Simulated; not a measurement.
## Pressure series in ZnS

Consider ZnS (space group R3m, No. 160; a = 3.784 Å, c = 27.900 Å (hexagonal axes)).

Cell and atoms are relaxed at each pressure.

Calculations: PBEsol, without spin-orbit coupling.

| change | shortest interatomic distance | band gap |
|---|---|---|
| base | 2.318 Å | 2.13 eV |
| pressure 0.3 GPa | 2.315 Å | 2.15 eV |
| pressure 0.7 GPa | 2.312 Å | 2.17 eV |
| pressure 1.5 GPa | 2.304 Å | 2.21 eV |
| pressure 3 GPa | 2.291 Å | 2.29 eV |
| pressure 5 GPa | 2.274 Å | 2.38 eV |
| pressure 7.5 GPa | … | … |

Problem. Fill in the withheld entries from the trend.

Solution. 
- pressure 7.5 GPa, shortest interatomic distance: 2.256 Å
- pressure 7.5 GPa, band gap: 2.48 eV

Load acts through the strain it causes; cell and atoms are relaxed under it. No phonon test of stability was made. No other phases were tried under pressure. This is not the structure that ZnS has at room temperature and ambient pressure.
